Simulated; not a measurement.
A (0001) superlattice of 13 layers of MgO and 7 of ZnO (both in the wurtzite type), in-plane lattice that of GaN; the cell holds Mg13O20Zn7 (MgO held in this type, which need not be the stable form). The layers are 34.3 Å (MgO) and 18.8 Å (ZnO) thick, and the averaged potential energy of an electron has a slope of +1.6 MV/cm × e in MgO.

These are PBE (plane waves to 420 eV, PAW) values and carry that method's errors. Spin–orbit coupling is left out. Its k-point mesh 9×9×1, Fermi–Dirac width 0.01 eV.

Question: What slope does periodicity ask of ZnO, and what drop builds up across MgO?

Answer: The potential must return over a period, so the slope in ZnO is −(+1.6) × 34.3 / 18.8 = -2.9 MV/cm × e if the steps at the two interfaces cancel; the supercell shows -2.7. The drop across MgO is 0.55 eV.
